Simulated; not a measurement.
**A computed series for TlBiS2: response to strain**

Base system: TlBiS₂ (space group R-3m, No. 166; a = 4.157 Å, c = 22.334 Å (hexagonal axes)). Axes: x lies along a and z along c of the hexagonal cell.

Strains are applied to the cell and any free atomic positions relax; under biaxial strain the out-of-plane vector relaxes too.

Computed with plane-wave PAW DFT at the PBE level (unnamed code 420 eV), spin-orbit coupling left out.

Notes on the quantities. in-plane stress: mean in-plane stress (compression positive).

```tsv
variant	ratio −ε⊥/ε∥	in-plane stress	gap character
base	–	–	direct at Γ
biaxial strain −3.00 %, plane normal [001], relaxed out of plane	0.96	+2.4 GPa	indirect, Γ → F
biaxial strain −2.40 %, plane normal [001], relaxed out of plane	0.96	+1.9 GPa	indirect, Γ → F
biaxial strain −1.80 %, plane normal [001], relaxed out of plane	0.97	+1.4 GPa	indirect, Γ → F
biaxial strain −1.20 %, plane normal [001], relaxed out of plane	0.96	[?]	indirect, Γ → F
biaxial strain −0.60 %, plane normal [001], relaxed out of plane	–	+0.4 GPa	direct at Γ
```

Question: Complete the table.

Answer: 
- biaxial strain −1.20 %, plane normal [001], relaxed out of plane, in-plane stress: +0.9 GPa

Spin-orbit coupling, missing from the scalar runs, can matter with Bi and Tl. Stability against distortions was not tested.
